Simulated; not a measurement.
The starting structures come from a database of crystals and need not be the phases stable at ambient conditions.

Crystal: CsF (Fm-3m, rock salt, not sure to be the ambient phase, 2 atoms a cell, 27.2 Å³ an atom); planes in its conventional cell.

Level of theory: r2SCAN (plane waves, PAW).

The gap is the functional's own, uncorrected, and κ follows it; spin-orbit coupling is left out. Mid-gap values are interpolated between the computed energies.

```tsv
plane	area of the cell (Å²)	mid-gap κ (1/Å)	largest κ in the gap (1/Å)
(111)	15.7	0.47	0.51
(001)	18.1	___	___
(110)	25.6	___	0.47
```

### Question
The slowest decay depends on the direction. Supply the withheld values.

### Answer

- (001), mid-gap κ (1/Å): 0.41
- (001), largest κ in the gap (1/Å): 0.41
- (110), mid-gap κ (1/Å): 0.45
